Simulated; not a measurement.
A (0001) superlattice of 6 layers of MgS and 6 of MgSe (both in the wurtzite type), in-plane lattice that of MgSe; the cell holds Mg12S6Se6 (MgS and MgSe held in this type, which need not be the stable form). The layers are 18.2 Å (MgS) and 20.6 Å (MgSe) thick, and the averaged potential energy of an electron has a slope of +4.5 MV/cm × e in MgS.

Calculation: PBE (plane waves to 420 eV, PAW). Spin–orbit coupling is left out. Its k-point mesh 9×9×1, Fermi–Dirac width 0.01 eV.

Task: What slope does periodicity ask of MgSe, and what drop builds up across MgS?

Result: The potential must return over a period, so the slope in MgSe is −(+4.5) × 18.2 / 20.6 = -4.0 MV/cm × e if the steps at the two interfaces cancel; the supercell shows -4.1. The drop across MgS is 0.82 eV.
